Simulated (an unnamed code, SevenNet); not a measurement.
Cs₂O (R-3m, No. 166): properties by level of theory

| level (code) | lattice parameter a (Å) | c axis length (Å) |
|---|---|---|
| SevenNet-l3i5 (SevenNet) | (withheld) | (withheld) |
| LDA (unnamed code) | 4.005 | 19.437 |
| PBEsol (unnamed code) | 4.110 | (withheld) |
| PBE-D4 (unnamed code) | 4.201 | (withheld) |

What belongs in the gaps?


- SevenNet-l3i5 (SevenNet), lattice parameter a (Å): 4.271
- SevenNet-l3i5 (SevenNet), c axis length (Å): 20.620
- PBEsol (unnamed code), c axis length (Å): 20.823
- PBE-D4 (unnamed code), c axis length (Å): 20.760

The unnamed code's density-functional and Hartree–Fock values are scalar-relativistic unless marked +SOC, with PAW data made under PBE.

Static lattice: no zero-point or thermal effects.
